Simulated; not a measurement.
**Mg₂Si (model structure, started from the CdI2 type, P-3m1, No. 164, 3 atoms in the cell): properties by level of theory**

| level (code) | equilibrium lattice constant a (Å) | c axis length (Å) | formation enthalpy (eV/atom) |
|---|---|---|---|
| PBE | [?] | 6.899 | [?] |
| PBEsol | [?] | 6.977 | 0.108 |
| PBE-D3(BJ) | 3.048 | [?] | 0.097 |

Problem. Some entries are withheld; supply them.

Solution. 
- PBE, equilibrium lattice constant a (Å): 3.147
- PBE, formation enthalpy (eV/atom): 0.134
- PBEsol, equilibrium lattice constant a (Å): 3.082
- PBE-D3(BJ), c axis length (Å): 6.915

The program's density-functional and Hartree–Fock values are scalar-relativistic unless marked +SOC, with PAW data made under PBE.

The computed numbers hold no vibrational or temperature effects.

A model structure was made by putting elements into a prototype or built by hand; it is no filed structure, need not be a known phase, and can be a saddle point held by its symmetry.
